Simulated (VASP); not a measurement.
# Be2C: band gap against strain

Be2C (antifluorite, Fm-3m, 6.761 Å³/atom and stress up to 0.18 GPa in the relaxed cell, cube axes along x, y and z) under a strain ε along a cube axis (axis z), the other axes held. PBE in VASP (plane waves, PAW), 600 eV, 12×12×12 Γ-centred mesh, Gaussian smearing 0.05 eV; ions are relaxed, or left where forces stay under 0.02 eV/Å, within the symmetry of each cell. Gaps are the smallest on the run's k-mesh, which can miss an edge that lies off it, without spin-orbit coupling; in all rows the valence edge lies at Γ and the conduction edge at about 1.5 Å⁻¹ from Γ.

Here s stands for strain and Eg for gap.

| strain (%) | gap (eV) |
|---|---|
| 0.00 | 1.16 |
| 0.50 | 1.12 |
| 1.00 | 1.08 |
| 1.50 | 1.04 |
| 3.00 | ? |

Problem. Using a straight line, estimate the missing Eg at s = 3.00 from the other rows, showing the fit.

Solution. Means: s 0.75000, Eg 1.100. About the means, the sum of products is -0.100000 and the sum of squares of s is 1.2500; the slope is their ratio. Least squares gives Eg = 1.160 - 0.0800·s. Residuals (row less fit): 0.000, 0.000, 0.000, 0.000; standard error 0.000 (degrees of freedom: 2). Over these rows the gap moves by about -8 eV per unit strain. At the withheld row, Eg = 1.160 - 0.0800 × 3.0 = 0.920 eV. The calculation gives 0.93 eV, 0.010 eV above the prediction (4.3 % of the range of Eg in the table). The row lies outside the fitted rows, so this is an extrapolation. The gaps are rounded to 0.01 eV, so the zero residuals don't make the slope exact, and the miss is only one step of the last printed digit.

Rows are the converged runs of the series near zero and its far end, less any whose ions stayed unrelaxed beside relaxed ones; series whose fitted rows scatter by over a few per cent of the range, as at a crossing or softening among them, aren't shown in this form. Most that stay on the fit to the last digits aren't either.
